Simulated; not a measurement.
O on the 1x1 (0001) surface of hexagonal WC (cut with top plane W), one in a 1x1 cell, energies for each (7.4 Å²). Energies are against ½ O2(g), without zero-point or thermal terms; each row is named by its start.

Host crystal: hexagonal WC, a metal or without a clear band gap (PBE).

Level of theory: PBE (plane waves to 420 eV, PAW).

Slab: 8 atoms with the O, 8.4 Å thick at the start under the adsorbate (thin: gaps and levels are the slab's own); k 12x12x1, smearing 0.1 eV, dipole-corrected; 3 atoms held, the rest relaxed; each run with such symmetry as its start has; spin where the adsorbate may keep a moment, no spin-orbit, no U, no dispersion correction.

A negative adsorption energy means that the adsorbate is more stable on the surface than in its reference. Starts that drift may end in the same place. Heights count from the host atoms within 0.3 Å of the top one.

```csv
starting site,E_ads (eV),height (Å),nearest host atom (Å),bonded to,Δ work function (eV),lateral drift (Å),moment (μB)
top W,-2.29,1.72,W 1.72,W,3.29,0.0,0.0
over C at depth 1.4 Å,-4.43,1.21,W 2.07,3 W,2.01,0.0,–
hollow W-W-W,(withheld),1.20,W 2.07,3 W,1.49,0.0,–
bridge W-W (span 2.9 Å),-4.43,1.21,W 2.07,3 W,2.01,0.8,–
```

Q: Fill in the missing entry.

A: 
- hollow W-W-W, E_ads (eV): -3.65
